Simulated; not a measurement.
## CsPbBr3: response to strain

The reference is CsPbBr3 in the cubic perovskite structure (space group Pm-3m, No. 221; a = 5.770 Å). Axes: x, y, z lie along the cube axes.

Strains are applied to the cell and any free atomic positions relax.

All numbers come from LDA, no spin-orbit coupling.

Notes on the quantities. energy relative to the base: free energy F.

```
variant                        band gap  energy relative to the base  volume per atom
---------------------------  ----------  ---------------------------  ---------------
base                            1.17 eV                   0 meV/atom         38.42 Å³
tensor shear ε_xy = +2.00 %  (withheld)                +0.7 meV/atom         38.41 Å³
tensor shear ε_xy = +1.67 %     1.11 eV                   (withheld)         38.41 Å³
tensor shear ε_xy = +0.33 %  (withheld)                 0.0 meV/atom         38.42 Å³
tensor shear ε_xy = +1.33 %     1.12 eV                +0.3 meV/atom         38.42 Å³
tensor shear ε_xy = +1.00 %     1.13 eV                +0.2 meV/atom         38.42 Å³
tensor shear ε_xy = +0.67 %  (withheld)                +0.1 meV/atom         38.42 Å³
```

Task: Some entries are withheld; estimate them.

Result: 
- tensor shear ε_xy = +2.00 %, band gap: 1.10 eV
- tensor shear ε_xy = +1.67 %, energy relative to the base: +0.5 meV/atom
- tensor shear ε_xy = +0.33 %, band gap: 1.15 eV
- tensor shear ε_xy = +0.67 %, band gap: 1.14 eV

Without spin-orbit coupling, the conduction-band edge of the cubic cell is a threefold degenerate Pb 6p level, which shear splits, so the gap falls almost linearly with strain. Spin-orbit coupling, strong in Pb, already splits this level in the unstrained crystal: it lowers the gap a lot and removes the linear response to small shears. The gaps and their slope here hold only for runs without it. Stability against distortions was not tested. Many cubic perovskites are stable only at high temperature; tilts and polar distortions were not tested. This is not the structure that CsPbBr3 has at room temperature and ambient pressure.
